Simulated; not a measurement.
A periodic model of amorphous Ta$_{24}$O$_{24}$: The frame is taken from the quench, at a set temperature of 300 K (mean kinetic temperature of the stretch 341 K), run with the CHGNet potential and a short-range wall. O atoms were pushed apart under 1.9 Å during the dynamics, to hinder bonds among them. The volume is set by the preparation, not predicted. It is a model cell: composition and starting density were chosen by hand, and all elements were melted together. Formal charges leave 72 electrons over. Levels lie close to the Fermi energy in this frame, and no moments were tried. The stretch lasted under a few ps.

```yaml
crystal:
  lattice:
    - [8.56726, 0.00000, 0.00000]
    - [0.00000, 8.56726, 0.00000]
    - [0.00000, 0.00000, 8.56726]
  atoms:
    - { symbol: Ta, position: [0.52407, 0.85017, 0.29586] }
    - { symbol: Ta, position: [0.63731, 0.71560, 0.94776] }
    - { symbol: Ta, position: [0.06015, 0.00791, 0.33111] }
    - { symbol: Ta, position: [0.48413, 0.15960, 0.18118] }
    - { symbol: Ta, position: [0.64063, 0.01688, 0.74262] }
    - { symbol: Ta, position: [0.80917, 0.67857, 0.22999] }
    - { symbol: Ta, position: [0.76116, 0.99936, 0.10152] }
    - { symbol: Ta, position: [0.88450, 0.27562, 0.26313] }
    - { symbol: Ta, position: [0.83124, 0.76228, 0.54397] }
    - { symbol: Ta, position: [0.08148, 0.16132, 0.98075] }
    - { symbol: Ta, position: [0.48479, 0.52139, 0.16477] }
    - { symbol: Ta, position: [0.15412, 0.47112, 0.06127] }
    - { symbol: Ta, position: [0.58130, 0.35159, 0.48274] }
    - { symbol: Ta, position: [0.72302, 0.04920, 0.44060] }
    - { symbol: Ta, position: [0.26949, 0.33783, 0.38387] }
    - { symbol: Ta, position: [0.20079, 0.66265, 0.48188] }
    - { symbol: Ta, position: [0.35157, 0.95092, 0.98024] }
    - { symbol: Ta, position: [0.97179, 0.85215, 0.90342] }
    - { symbol: Ta, position: [0.98880, 0.53522, 0.79980] }
    - { symbol: Ta, position: [0.51335, 0.73016, 0.58556] }
    - { symbol: Ta, position: [0.03871, 0.22254, 0.58620] }
    - { symbol: Ta, position: [0.38136, 0.04039, 0.50297] }
    - { symbol: Ta, position: [0.77076, 0.26691, 0.91615] }
    - { symbol: Ta, position: [0.41426, 0.26498, 0.86686] }
    - { symbol: O, position: [0.96913, 0.52402, 0.20164] }
    - { symbol: O, position: [0.42407, 0.74981, 0.08983] }
    - { symbol: O, position: [0.81706, 0.31402, 0.48878] }
    - { symbol: O, position: [0.04759, 0.73519, 0.67250] }
    - { symbol: O, position: [0.14292, 0.97480, 0.83701] }
    - { symbol: O, position: [0.57330, 0.34555, 0.02709] }
    - { symbol: O, position: [0.39871, 0.07126, 0.74891] }
    - { symbol: O, position: [0.69259, 0.46035, 0.27597] }
    - { symbol: O, position: [0.15315, 0.95225, 0.13117] }
    - { symbol: O, position: [0.43562, 0.77140, 0.80919] }
    - { symbol: O, position: [0.12272, 0.67268, 0.95387] }
    - { symbol: O, position: [0.68650, 0.57525, 0.56642] }
    - { symbol: O, position: [0.34646, 0.49612, 0.95044] }
    - { symbol: O, position: [0.25396, 0.58067, 0.26305] }
    - { symbol: O, position: [0.13228, 0.26272, 0.20006] }
    - { symbol: O, position: [0.15287, 0.02466, 0.55748] }
    - { symbol: O, position: [0.91046, 0.32157, 0.75637] }
    - { symbol: O, position: [0.39727, 0.48624, 0.54866] }
    - { symbol: O, position: [0.18110, 0.25940, 0.79151] }
    - { symbol: O, position: [0.76930, 0.52785, 0.89268] }
    - { symbol: O, position: [0.77613, 0.82373, 0.77056] }
    - { symbol: O, position: [0.02855, 0.76730, 0.35760] }
    - { symbol: O, position: [0.60730, 0.30395, 0.72672] }
    - { symbol: O, position: [0.10807, 0.46023, 0.59506] }
```

Method: PBE, scalar-relativistic without spin-orbit coupling (plane waves to 420 eV, PAW). Sampling: one k-point at (1/4, 1/4, 1/4); Fermi-Dirac width 0.1 eV; no spin polarisation. One k-point is coarse where levels lie close to the Fermi energy, as here: forces can move by some tenths of an eV/Å on a denser mesh.

Q: What static pressure (without the ions' kinetic part) does the frame have on this sampling and cutoff?

A: 5.02 GPa

Q: List the forces that the calculation returns.

A: 
| atom | Fx | Fy | Fz |
|---|---|---|---|
| Ta1 | -0.95 | -0.82 | -3.28 |
| Ta2 | -1.12 | 0.67 | 1.85 |
| Ta3 | 0.83 | -1.75 | -0.24 |
| Ta4 | 1.17 | 0.85 | 0.99 |
| Ta5 | 0.33 | 0.85 | 0.85 |
| Ta6 | -0.83 | 0.23 | 0.44 |
| Ta7 | -0.08 | 0.33 | 0.28 |
| Ta8 | 0.99 | 2.18 | -0.74 |
| Ta9 | 2.07 | 0.49 | -0.76 |
| Ta10 | 0.21 | -0.94 | 1.65 |
| Ta11 | 0.19 | 0.54 | 0.68 |
| Ta12 | 0.14 | -0.71 | 1.58 |
| Ta13 | 1.39 | 1.15 | 0.48 |
| Ta14 | 0.70 | -0.20 | 0.09 |
| Ta15 | 0.46 | 1.13 | -0.82 |
| Ta16 | 0.62 | -1.11 | 0.16 |
| Ta17 | -0.51 | -1.91 | -1.31 |
| Ta18 | 0.61 | -0.71 | 0.95 |
| Ta19 | 0.16 | -0.11 | -0.81 |
| Ta20 | -2.00 | -0.78 | -0.23 |
| Ta21 | -0.33 | -0.21 | 0.13 |
| Ta22 | -0.78 | 1.47 | 0.91 |
| Ta23 | -1.42 | -0.02 | 1.20 |
| Ta24 | -1.76 | 2.23 | -0.57 |
| O25 | -0.35 | -1.36 | -0.21 |
| O26 | 0.67 | 0.19 | 0.74 |
| O27 | 0.54 | -2.43 | -0.46 |
| O28 | -0.24 | 0.27 | -0.99 |
| O29 | 1.00 | 0.42 | 0.85 |
| O30 | -0.44 | -0.45 | 0.65 |
| O31 | 1.26 | -1.40 | 0.02 |
| O32 | -0.88 | 0.01 | 0.54 |
| O33 | 0.60 | 0.49 | -2.07 |
| O34 | 1.40 | 0.50 | -0.73 |
| O35 | -2.22 | 1.58 | -0.43 |
| O36 | 0.01 | 0.60 | 0.24 |
| O37 | 1.23 | -1.22 | -0.81 |
| O38 | 0.62 | -0.97 | 1.00 |
| O39 | -1.23 | -0.74 | -0.38 |
| O40 | -1.38 | -0.44 | -0.58 |
| O41 | 0.47 | 0.15 | -0.79 |
| O42 | -0.59 | 0.75 | -0.22 |
| O43 | 1.16 | 0.41 | -0.07 |
| O44 | 1.00 | 0.48 | -0.51 |
| O45 | -0.33 | -0.89 | -0.15 |
| O46 | -0.81 | 0.90 | 1.64 |
| O47 | -1.17 | -0.73 | 0.20 |
| O48 | -0.40 | 1.03 | -0.96 |
(forces in eV/Å)
